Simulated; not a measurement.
**Short convergence ladders for BAs (F-43m, 2 atoms in the cell)**

```xyz
2
Lattice="0.0000 2.3828 2.3828 2.3828 0.0000 2.3828 2.3828 2.3828 0.0000" Properties=species:S:1:pos:R:3 pbc="T T T"
B      0.0000     0.0000     0.0000
As     1.1914     1.1914     1.1914
```

Base method: PBE (plane waves, PAW).

Base settings: basis.ecutwfc = 420 eV; kpoints.mp_grid.grid = 9 9 9; hamiltonian.xc = pbe; hamiltonian.pseudopotentials = {kind: paw} (the program's default PAW files); scf.occupations.method = fermi_dirac; scf.occupations.width = 0.02 eV.

The count of work is k-points × plane waves × bands × iterations; it is no time.

**Zone-centre phonons against the cutoff**

In this ladder: scf.occupations.method = fixed; scf.occupations.width = default; phonons.method = dfpt; phonons.dielectric = true; phonons.rigid_motions = translations.

The mesh stays at the base's, so the ladder's end is converged at best in this setting alone.

Frequencies are those of the unrelaxed cell, without the LO-TO term of polar crystals.

Only quantities that move along the ladder and can be compared are tabulated.

ε∞ and Born charges come from denser meshes that the program picks itself.

```tsv
basis.ecutwfc	highest zone-centre frequency (cm⁻¹)	largest Born charge (mean of the diagonal) (e)
210 eV	717.0	0.412
250 eV	711.7	0.514
295 eV	698.6	0.514
355 eV	695.6	0.520
420 eV	696.2	0.522
505 eV	696.2	0.522
630 eV	696.2	0.522
```

Coarsest basis.ecutwfc that holds the largest Born charge (mean of the diagonal) within 0.05 e of the last step, with all finer ones: 250 eV; the step before is off by 0.11 e.

Coarsest basis.ecutwfc that holds the highest zone-centre frequency within 2 cm⁻¹ of the last step, with all finer ones: 355 eV; the step before is off by 2.4 cm⁻¹.

**Zone-centre phonons against the mesh**

In this ladder: scf.occupations.method = fixed; scf.occupations.width = default; phonons.method = dfpt; phonons.dielectric = true; phonons.rigid_motions = translations.

Frequencies are those of the unrelaxed cell, without the LO-TO term of polar crystals.

Only quantities that move along the ladder and can be compared are tabulated.

```tsv
kpoints.mp_grid.grid	highest zone-centre frequency (cm⁻¹)
3 3 3	736.0
4 4 4	710.2
5 5 5	701.4
6 6 6	698.1
7 7 7	696.9
11 11 11	696.1
14 14 14	696.1
18 18 18	696.1
22 22 22	696.1
```

Coarsest kpoints.mp_grid.grid that holds the highest zone-centre frequency within 1 cm⁻¹ of the last step, with all finer ones: 7 7 7; the step before is off by 2.1 cm⁻¹.

**The size of the supercell around a displaced atom**

On BAs (F-43m, 4 atoms in the cell), and larger cells.

Steps: 2 x 1 x 1 supercell, one B atom moved by 0.02 angstrom along z; 2 x 2 x 1 supercell, one B atom moved by 0.02 angstrom along z; and so on, with the mesh thinned in proportion.

Only quantities that move along the ladder and can be compared are tabulated.

| atoms | largest change of a force by the displacement (eV/Å) | count of work / last |
|---|---|---|
| 4 | 0.3429 | 0.14 |
| 8 | 0.3653 | 0.19 |
| 16 | 0.3439 | 0.30 |
| 24 | 0.3406 | 0.95 |
| 36 | 0.3420 | 0.89 |
| 54 | 0.3390 | 1.0 |

Smallest size that holds the largest change of a force by the displacement within 0.002 eV/Å: not settled: the last two steps still differ by 0.0030 eV/Å, over half the tolerance, so the ladder does not show it.

On the base run: the starting cell has typed, rounded lattice constants, without a prior relaxation at this level. Its lattice was rescaled by up to half a per cent. In the base run, with a pressure of about 4 GPa the cell is away from its equilibrium volume at this level.

Keys are those of the program.
